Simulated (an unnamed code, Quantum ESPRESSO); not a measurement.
A Quantum ESPRESSO input for a self-consistent single point of SrMg2 (P1, 6 atoms in the cell) (DFT, PBEsol, plane waves, PseudoDojo standard norm-conserving (PBESOL) pseudopotentials):

```fortran
&CONTROL
  calculation = 'scf',
  prefix = 'scf',
  outdir = './work',
  pseudo_dir = './',
  tprnfor = .true.,
  tstress = .true.,
/
&SYSTEM
  ibrav = 0,
  nat = 6,
  ntyp = 2,
  ecutwfc = 85,
  occupations = 'smearing',
  smearing = 'gauss',
  degauss = 0.0036749,
/
&ELECTRONS
  conv_thr = 1.0d-9,
/
ATOMIC_SPECIES
Sr    87.6200  Sr.upf
Mg    24.3050  Mg.upf
ATOMIC_POSITIONS {alat}
Sr    0.7069264690    0.7057215590    0.7084615978
Sr    1.0532192871    1.0663092479    1.0545535976
Mg    0.5314678207    0.5176467116    0.1738450306
Mg    0.5311708359    0.1866436633    0.5351645750
Mg    0.1790825705    0.1689221532    0.1724895069
Mg    0.1801135322    0.5367371804    0.5374662075
K_POINTS {automatic}
4 4 4  0 0 0
CELL_PARAMETERS {angstrom}
   0.0000000000     4.5447550000     4.5447550000
   4.5447550000     0.0000000000     4.5447550000
   4.5447550000     4.5447550000     0.0000000000
```

Problem. Give the unnamed-code input for the same structure, mesh, smearing and functional.

Solution. One input that does it (others would too):

Unnamed-code input:
```yaml
# SrMg2
crystal:
  lattice:
    - [0.000000, 4.544755, 4.544755]
    - [4.544755, 0.000000, 4.544755]
    - [4.544755, 4.544755, 0.000000]
  atoms:
    - { symbol: Sr, position_ang: [4.543596, 4.535852, 4.553463] }
    - { symbol: Sr, position_ang: [6.769308, 6.853441, 6.777884] }
    - { symbol: Mg, position_ang: [3.415879, 3.327047, 1.117346] }
    - { symbol: Mg, position_ang: [3.413970, 1.199606, 3.439639] }
    - { symbol: Mg, position_ang: [1.151009, 1.085706, 1.108634] }
    - { symbol: Mg, position_ang: [1.157635, 3.449746, 3.454432] }
basis:
  ecutwfc: 30.9 Ry
kpoints:
  mp_grid:
    grid: [4, 4, 4]
hamiltonian:
  xc: pbesol
  pseudopotentials:
    paw: { folder: ./paw }
    kind: paw
scf:
  occupations:
    method: gaussian
    width: 0.0037 Ry
output:
  forces: true
  eigenvalues: true
  stress: true
```

Basis, cutoffs, solver keys and any potentials are the target program's own. This input uses DFT, PBEsol, plane waves, PAW files made with PBE. The width in Ry is rounded to four decimals.

The starting cell comes from a database of computed structures (which also holds hypothetical and non-ambient phases and stackings), without a prior relaxation at this level. For this run, on top of that: atoms moved at random.
